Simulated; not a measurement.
## O2 on the 1x1 (101) surface of anatase TiO2 (cut with top plane O), one in a 2x1 cell, started at the site 'top O'

Host crystal: anatase TiO2, with a band gap (PBE, scalar-relativistic without spin-orbit coupling).

Method: PBE with D3(BJ) dispersion (plane waves to 420 eV, PAW).

Slab: 38 atoms, 9.4 Å thick at the start under the adsorbate (thin: gaps and levels are the slab's own); k 3x4x1, smearing 0.01 eV, dipole-corrected; 14 atoms held, the rest relaxed; no symmetry held; spin-polarised from one start with parallel moments (other orders not tried), ending with about 2.0 μB a cell; orders that need a larger cell were not tried, no spin-orbit, no U. At the end no host atom lies within bonding distance. In D3-corrected PBE this state lies 0.10 eV over the lowest of the starts that converged ('over Ti at depth 1.4 Å').

The adsorption energy against O2(g) is -1.69 kcal/mol. The gap of the slab on its k-mesh is 1.79 eV and the highest filled level below the top vacuum level is 6.80 eV. The change of the step from the bottom to the top vacuum level, against the clean slab comes out as 0.028 eV and the energy released by relaxation comes out as 2.38 eV. The height of the binding atom over the mean of the host atoms within 0.3 Å of the top one comes out as 5.887 bohr. The magnetic moment of the cell is 2.00 μB, the nearest host atoms of the binding atom comes out as O at 3.15 Å, Ti at 4.37 Å, O at 4.58 Å and the largest move of a host atom is 0.07 Å. The cost comes out as very roughly 2.7 core-hours.

A negative adsorption energy means that the adsorbate is more stable on the surface than in its reference.
